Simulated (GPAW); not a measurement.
**A self-consistent single point of ZrO2 (I4mm, 3 atoms in the cell) with GPAW**

Method: PBE, LCAO dzp, GPAW PAW datasets PBE (gpaw-data 1.0.1) (GPAW).

Input:

```python
from ase import Atoms
from gpaw import GPAW

atoms = Atoms(['Zr', 'O', 'O'],
              cell=[[0.000000, 2.557725, 2.557725],
                    [2.557725, 0.000000, 2.557725],
                    [2.557725, 2.557725, 0.000000]],
              positions=[[-0.000000, -0.000000, 0.049998],
                         [1.278863, 1.278863, 1.278863],
                         [3.836588, 3.836588, 3.836588]],
              pbc=True)

calc = GPAW(mode='lcao',
            h=0.18,
            basis='dzp',
            xc='PBE',
            kpts={'size': (4, 4, 4), 'gamma': True},
            occupations={'name': 'fermi-dirac', 'width': 0.01},
            convergence={'density': 1e-05},
            symmetry={'symmorphic': False, 'tolerance': 0.0005},
            maxiter=150,
            txt='-')

atoms.calc = calc

energy = atoms.get_potential_energy()
print('Energy (eV):', round(energy, 6))
forces = atoms.get_forces()
print('Forces (eV/Ang):')
print(forces.round(5))
```

The program printed (abridged):

```
Input parameters:
  basis: dzp
  convergence: {density: 1e-05}
  h: 0.18
  kpts: {gamma: True,
         size: (4, 4, 4)}
  maxiter: 150
  mode: lcao
  occupations: {name: fermi-dirac,
                width: 0.01}
  symmetry: {symmorphic: False,
             tolerance: 0.0005}
  xc: PBE

species:
  Zr:
    name: Zirconium
    Z: 40.0
    valence: 12
    core: 28
    charge: 0.0
    file: Zr.PBE.gz

    # LCAO basis set for Zr:
    #   Name: dzp
    #   File: Zr.dzp.basis.gz
    #   Number of radial functions: 11
    #   Number of spherical harmonics: 29
    #     l=0, rc=3.8594 Bohr: 4s-sz confined orbital
    #     l=0, rc=10.2031 Bohr: 5s-sz confined orbital
    #     l=1, rc=4.4531 Bohr: 4p-sz confined orbital
    #     l=1, rc=13.3594 Bohr: 5p-sz confined orbital
    #     l=2, rc=7.9062 Bohr: 4d-sz confined orbital
    #     l=0, rc=2.2969 Bohr: 4s-dz split-valence wave
    #     l=0, rc=6.2344 Bohr: 5s-dz split-valence wave
    #     l=1, rc=2.7344 Bohr: 4p-dz split-valence wave
    #     l=1, rc=8.3594 Bohr: 5p-dz split-valence wave
    #     l=2, rc=4.6250 Bohr: 4d-dz split-valence wave
    #     l=1, rc=10.2031 Bohr: p-type Gaussian polarization
    #   Number of RI-basis functions 0

  O:
    name: Oxygen
    Z: 8.0
    valence: 6
    core: 2
    charge: 0.0
    file: O.PBE.gz

    # LCAO basis set for O:
    #   Name: dzp
    #   File: O.dzp.basis.gz
    #   Number of radial functions: 5
    #   Number of spherical harmonics: 13
    #     l=0, rc=4.3438 Bohr: 2s-sz confined orbital
    #     l=1, rc=5.3906 Bohr: 2p-sz confined orbital
    #     l=0, rc=2.2969 Bohr: 2s-dz split-valence wave
    #     l=1, rc=2.8906 Bohr: 2p-dz split-valence wave
    #     l=2, rc=5.3906 Bohr: d-type Gaussian polarization
    #   Number of RI-basis functions 0

Reference energy: -101975.275837  # eV

Spin-paired calculation

Convergence criteria:
 Maximum [total energy] change in last 3 cyles: 0.0005 eV / valence electron
 Maximum integral of absolute [dens]ity change: 1e-05 electrons / valence electron
 Maximum integral of absolute [eigenst]ate change: 4e-08 eV^2 / valence electron
 Maximum number of scf [iter]ations: 150

Symmetries present (total): 8
Symmetries with fractional translations: 0
64 k-points: 4 x 4 x 4 Monkhorst-Pack grid + [1/8,1/8,1/8]
13 k-points in the irreducible part of the Brillouin zone
       k-points in crystal coordinates                weights
   0:     0.00000000    0.00000000    0.00000000          1/64
   1:     0.25000000   -0.25000000    0.50000000          2/64
   2:     0.25000000    0.00000000    0.25000000          4/64
   [... 7 lines left out ...]
          ...
  12:     0.50000000    0.50000000    0.50000000          4/64

Wave functions: LCAO
  Diagonalizer: Serial LAPACK
  Atomic Correction: dense with blas
  Data-type: complex

Occupation numbers: Fermi-Dirac:
  width: 0.0100  # eV

Eigensolver
   LCAO using direct dense diagonalizer

Densities:
  Coarse grid: 16*16*16 grid
  Fine grid: 32*32*32 grid
  Total Charge: 0.000000

Density mixing:
  Method: separate
  Backend: pulay
  Linear mixing parameter: 0.05
  old densities: 5
  Damping of long wavelength oscillations: 50

Hamiltonian:
  XC and Coulomb potentials evaluated on a 32*32*32 grid
  Interpolation: tri-quintic (5. degree polynomial)
  Poisson solver: FastPoissonSolver using
    Stencil: 12*3+1=37 point O(h^6) finite-difference Laplacian
    FFT axes: [np.int64(0), np.int64(1), np.int64(2)]
    FST axes: []

XC parameters: PBE with 2 nearest neighbor stencil

Number of atoms: 3
Number of atomic orbitals: 55
Number of bands in calculation: 19
Number of valence electrons: 24
Bands to converge: occupied

Density initialized from atomic densities

                   O

           O

       Zr

Atomic positions and initial magnetic moments

Positions:
   0 Zr    -0.000000   -0.000000    0.049998    ( 0.0000,  0.0000,  0.0000)
   1 O      1.278863    1.278863    1.278863    ( 0.0000,  0.0000,  0.0000)
   2 O      3.836588    3.836588    3.836588    ( 0.0000,  0.0000,  0.0000)

Unit cell:
           periodic     x           y           z      points  spacing
  1. axis:    yes    0.000000    2.557725    2.557725    16     0.1846
  2. axis:    yes    2.557725    0.000000    2.557725    16     0.1846
  3. axis:    yes    2.557725    2.557725    0.000000    16     0.1846

  Lengths:   3.617169   3.617169   3.617169
  Angles:   60.000000  60.000000  60.000000

Effective grid spacing dv^(1/3) = 0.2014

     iter     time        total  log10-change:
                         energy   eigst   dens
iter:   1 --:--:--   -28.703128        c
iter:   2 --:--:--   -27.930646        c -0.97
iter:   3 --:--:--   -26.004006        c -1.02
iter:   4 --:--:--   -26.808755        c -1.41
iter:   5 --:--:--   -26.014937        c -1.20
iter:   6 --:--:--   -26.024924        c -2.22
iter:   7 --:--:--   -25.995298        c -2.08
iter:   8 --:--:--   -25.995295        c -3.55
iter:   9 --:--:--   -25.995295c       c -3.62
iter:  10 --:--:--   -25.995279c       c -3.74
iter:  11 --:--:--   -25.995279c       c -4.56
iter:  12 --:--:--   -25.995279c       c -4.77
iter:  13 --:--:--   -25.995279c       c -5.71c

Converged after 13 iterations.

Dipole moment: (-1.050202, -1.050202, -1.981937) |e|*Ang

Energy contributions relative to reference atoms: (reference = -101975.275837)

Kinetic:        +26.374291
Potential:      -29.472671
External:        +0.000000
XC:             -24.049411
Entropy (-ST):   -0.000000
Local:           +1.152513
SIC:             +0.000000
--------------------------
Free energy:    -25.995279
Extrapolated:   -25.995279

Showing only first 2 kpts
 Kpt  Band  Eigenvalues  Occupancy
  0    10      7.53926    2.00000
  0    11      7.56990    2.00000
  0    12     11.23443    0.00000
  0    13     11.29278    0.00000

  1    10      6.61847    2.00000
  1    11      7.92814    2.00000
  1    12     12.22143    0.00000
  1    13     12.59553    0.00000

Fermi level: 8.79356

Gap: 3.128 eV
Transition (v -> c):
  (s=0, k=6, n=11, [0.50, 0.00, 0.50]) -> (s=0, k=0, n=12, [0.00, 0.00, 0.00])
Direct/indirect transitions are different
Direct gap: 3.612 eV
Transition at: (s=0, k=6, n=11, [0.50, 0.00, 0.50])
Energy (eV): -25.995279

Forces in eV/Ang:
  0 Zr    0.00000    0.00000   -0.22557
  1 O    -0.00000    0.00000    0.15113
  2 O     0.00000    0.00000    0.15113
```

The run converged in 13 iterations.

The starting cell has typed, rounded lattice constants, without a prior relaxation at this level. Its lattice was rescaled by up to half a per cent. One atom was moved a little off its site on purpose. Values carry the incompleteness of an atom-centred basis.

Cost on one core of a shared machine: roughly 2 min.
